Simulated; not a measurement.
**(AlN)3/(ZnO)3 wurtzite (11-20) superlattice on GaN**

A (11-20) superlattice of 3 layers of AlN and 3 of ZnO (both in the wurtzite type), in-plane lattice that of GaN; the cell holds Al6N6Zn6O6.

The numbers are results of PBE (plane waves to 420 eV, PAW), not measurements. Spin–orbit coupling is left out; PBE gaps are too small against experiment. Its k-point mesh 4×5×3, Fermi–Dirac width 0.01 eV.

* **period**: 9.55 Å
* **in-plane lattice vector**: 5.574 Å
* **strain of bulk AlN held on this lattice, in plane and along the normal**: +2.81 and +4.50 %, then -1.68 %
* **strain of bulk ZnO held on this lattice, in plane and along the normal**: -1.87 and -0.95 %, then +1.58 %
* **PBE gap of the superlattice over the mesh and listed points off it**: 1.74 eV

```
CELL_PARAMETERS angstrom
      5.57390     0.00000     0.00000
      0.00000     5.24372     0.00000
      0.00000     0.00000     9.54854
ATOMIC_POSITIONS crystal
  Al 0.99585 0.99562 0.00122
  N  0.98665 0.35996 0.00418
  Al 0.67082 0.49562 0.00122
  N  0.68002 0.85996 0.00418
  Al 0.50170 0.98892 0.15937
  N  0.49217 0.36422 0.15937
  Al 0.16497 0.48892 0.15937
  N  0.17450 0.86422 0.15937
  Al 0.99585 0.99562 0.31753
  N  0.98665 0.35996 0.31457
  Al 0.67082 0.49562 0.31753
  N  0.68002 0.85996 0.31457
  Zn 0.50748 0.99759 0.47829
  O  0.51521 0.39565 0.47942
  Zn 0.15919 0.49759 0.47829
  O  0.15145 0.89565 0.47942
  Zn 0.99613 0.01131 0.65937
  O  0.01241 0.39391 0.65937
  Zn 0.67053 0.51131 0.65937
  O  0.65426 0.89391 0.65937
  Zn 0.50748 0.99759 0.84045
  O  0.51521 0.39565 0.83933
  Zn 0.15919 0.49759 0.84045
  O  0.15145 0.89565 0.83933
```
